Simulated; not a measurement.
Starting structure for the (11-20) surface of hcp Sc in its 1x1 cell, outermost plane spacing 1.66 Å in the ideal cut.

```yaml
crystal:
  lattice:
    - [5.16530, 0.00000, 0.00000]
    - [0.00000, 5.75014, 0.00000]
    - [0.00000, 0.00000, 26.00000]
  atoms:
    - { symbol: Sc, position: [0.25000, 0.83333, 0.30847] }
    - { symbol: Sc, position: [0.75000, 0.16667, 0.30847] }
    - { symbol: Sc, position: [0.25000, 0.33333, 0.37231] }
    - { symbol: Sc, position: [0.75000, 0.66667, 0.37231] }
    - { symbol: Sc, position: [0.25000, 0.83333, 0.43616] }
    - { symbol: Sc, position: [0.75000, 0.16667, 0.43616] }
    - { symbol: Sc, position: [0.25000, 0.33333, 0.50000] }
    - { symbol: Sc, position: [0.75000, 0.66667, 0.50000] }
    - { symbol: Sc, position: [0.25000, 0.83333, 0.56384] }
    - { symbol: Sc, position: [0.75000, 0.16667, 0.56384] }
    - { symbol: Sc, position: [0.25000, 0.33333, 0.62769] }
    - { symbol: Sc, position: [0.75000, 0.66667, 0.62769] }
    - { symbol: Sc, position: [0.25000, 0.83333, 0.69153] }
    - { symbol: Sc, position: [0.75000, 0.16667, 0.69153] }
```

Computed with PBE (plane waves to 420 eV, PAW).

Set-up: 14 atoms, 10.0 Å thick at the start (thin: gaps and levels are the slab's own); mesh 7x7x1; 0.1 eV smearing; dipole correction on; all atoms relaxed; held to the start's symmetry, so lower structures may exist; no spin, no spin-orbit, no U.

Problem. Which atoms move most when this structure relaxes, how far, and what energy is gained?

Solution. the energy falls by 0.19 eV. Moves over a fifth of the largest (Å, atoms counted from 1):

```
atom    Δx     Δy     Δz
----  ----  -----  -----
Sc1   0.00  -0.15   0.05
Sc2   0.00   0.15   0.05
Sc13  0.00  -0.15  -0.05
Sc14  0.00   0.15  -0.05
Sc3   0.00  -0.06   0.04
Sc4   0.00   0.06   0.04
Sc11  0.00  -0.06  -0.04
Sc12  0.00   0.06  -0.04
Sc5   0.00  -0.03  -0.04
Sc6   0.00   0.03  -0.04
Sc9   0.00  -0.03   0.04
Sc10  0.00   0.03   0.04
```

Path of the relaxation:

```json
[
 {"step": "1", "E − E_final (eV)": "0.188", "largest force component (eV/Å)": "0.339"},
 {"step": "2", "E − E_final (eV)": "0.025", "largest force component (eV/Å)": "0.134"},
 {"step": "3", "E − E_final (eV)": "0.005", "largest force component (eV/Å)": "0.063"},
 {"step": "4", "E − E_final (eV)": "0.002", "largest force component (eV/Å)": "0.037"},
 {"step": "5", "E − E_final (eV)": "0.000", "largest force component (eV/Å)": "0.004"}
]
```
